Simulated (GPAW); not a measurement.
GPAW run on Mg3BO6 (P6_3/m, 20 atoms in the cell): self-consistent single point.

Method of the run: LDA (Perdew-Wang 92), GPAW PAW datasets LDA (gpaw-data 1.0.1) (plane waves; GPAW).

```xyz
20
Lattice="9.1003 0.0000 0.0000 -4.5501 7.8811 0.0000 0.0000 0.0000 3.2062" Properties=species:S:1:pos:R:3 pbc="T T T"
Mg     1.3397     7.6189     0.8015
Mg     3.2104     0.2622     2.4046
Mg     3.1720     4.9697     2.4046
Mg     1.3781     2.9114     0.8015
Mg    -2.7178     5.2319     0.8015
Mg     7.2680     2.6492     2.4046
B      0.0000     5.2541     2.4046
B      4.5501     2.6270     0.8015
O      2.6868     6.1292     0.8015
O      1.8633     1.7519     2.4046
O      5.1357     5.3914     2.4046
O     -0.5855     2.4896     0.8015
O     -2.1013     7.1433     0.8015
O      6.6514     0.7377     2.4046
O      0.1614     6.6397     2.4046
O      4.3888     1.2413     0.8015
O      3.4308     3.4596     0.8015
O      1.1193     4.4214     2.4046
O     -1.2807     4.7010     2.4046
O      5.8309     3.1801     0.8015
```

Reference input (self-consistent single point, DFT LDA (Perdew-Wang 92), plane waves, GPAW PAW datasets LDA (gpaw-data 1.0.1)): mode = pw; ecut = 900 eV; xc = LDA; kpts = 3 3 6; mesh shift (steps) = 0 0 0; occupations.name = methfessel-paxton; occupations.width = 0.136 eV; occupations.order = 0; nbands = -24; convergence.forces = 0.001 eV/Å; symmetry.symmorphic = false; symmetry.tolerance = 0.0005. This run's input differs from it in these lines:

```diff
@@ -33,3 +33,3 @@
             kpts={'size': (3, 3, 6), 'gamma': True},
-            occupations={'name': 'methfessel-paxton', 'width': 0.136, 'order': 0},
+            occupations={'name': 'methfessel-paxton', 'width': 0.05, 'order': 0},
             nbands=-24,
```

Output (repeated stretches shortened):

```
     iter     time        total  log10-change:
                         energy   eigst   dens  force
iter:   1 --:--:--  -143.999359
iter:   2 --:--:--  -141.845075   -0.62  -1.00
iter:   3 --:--:--  -135.837388   -0.62  -1.05
iter:   4 --:--:--  -135.618683   -1.66  -1.30
iter:   5 --:--:--  -135.170352   -1.09  -1.36
iter:   6 --:--:--  -135.636460   -1.65  -1.52
iter:   7 --:--:--  -135.937750   -1.88  -1.53
iter:   8 --:--:--  -135.377681   -2.06  -1.53
iter:   9 --:--:--  -134.794667   -2.07  -1.80
iter:  10 --:--:--  -134.731980   -2.19  -2.02
iter:  11 --:--:--  -134.692819   -2.83  -2.14
iter:  12 --:--:--  -134.686337c  -3.18  -2.43
   [... lines left out ...]
iter:  21 --:--:--  -134.676886c  -5.93  -3.52
iter:  22 --:--:--  -134.676890c  -6.24  -3.69
iter:  23 --:--:--  -134.676895c  -6.56  -3.78
iter:  24 --:--:--  -134.676891c  -6.94  -4.07c
iter:  25 --:--:--  -134.676884c  -7.35  -4.20c
iter:  26 --:--:--  -134.676883c  -8.28c -4.41c
iter:  27 --:--:--  -134.676884c  -8.88c -4.63c -2.66
iter:  28 --:--:--  -134.676884c  -9.12c -4.70c -2.89
iter:  29 --:--:--  -134.676883c  -8.14c -4.73c -2.74
iter:  30 --:--:--  -134.676883c  -8.57c -4.85c -2.98
iter:  31 --:--:--  -134.676884c  -9.51c -4.87c -2.93
iter:  32 --:--:--  -134.676884c  -9.92c -4.95c -3.66c
Converged after 32 iterations.

Dipole moment: (-0.000000, -0.000000, 0.000000) |e|*Ang

Energy contributions relative to reference atoms: (reference = -58223.505489)

Kinetic:        +96.378229
Potential:      -99.668938
External:        +0.000000
XC:            -133.438036
Entropy (-ST):   -0.042324
Local:           +2.073023
SIC:             +0.000000
--------------------------
Free energy:   -134.698046
Extrapolated:  -134.676884

Showing only first 2 kpts
 Kpt  Band  Eigenvalues  Occupancy
  0    67      1.15734    0.00003
  0    68      1.15736    0.00003
  0    69      1.20454    0.00000
  0    70      1.20457    0.00000

  1    67      1.11238    0.00408
  1    68      1.11241    0.00407
  1    69      1.17762    0.00000
  1    70      1.17765    0.00000

Fermi level: 1.01084

No gap
   [... lines left out ...]
 14 O     0.05371   -0.33046   -0.00000
 15 O    -0.05371    0.33046    0.00000
 16 O     0.31304   -0.11872    0.00000
 17 O    -0.31304    0.11872   -0.00000
 18 O     0.25933    0.21174    0.00000
 19 O    -0.25933   -0.21174    0.00000

Stress tensor:
     0.059794    -0.000000     0.000000
    -0.000000     0.059794     0.000000
     0.000000     0.000000     0.053461
Stress (GPa, Voigt): [ 9.58    9.58    8.5654  0.      0.     -0.    ]
```

The run converged in 32 iterations. GPAW prints stress with tension positive. Against the reference run the free energy goes up by 6.3 meV/atom and the largest force hardly changes (0.531 to 0.534 eV/Å).

At such cutoffs GPAW's stress carries a finite-basis (Pulay) error, which enters relaxed cells too; its log prints stress with tension positive.

The starting cell comes from a database of computed structures (which also holds hypothetical and non-ambient phases and stackings), without a prior relaxation at this level. The run gives no clean gap (levels at the Fermi energy touch, overlap or are partly filled at this smearing), which alone does not show that the compound is a metal. It was spin-paired, and no magnetic state was tried, though Mg²⁺, B³⁺ and O²⁻ don't balance at this composition: the oxygen 2p shell is left with holes, which can carry moments.

Cost on one core of a shared machine: roughly 20 min.
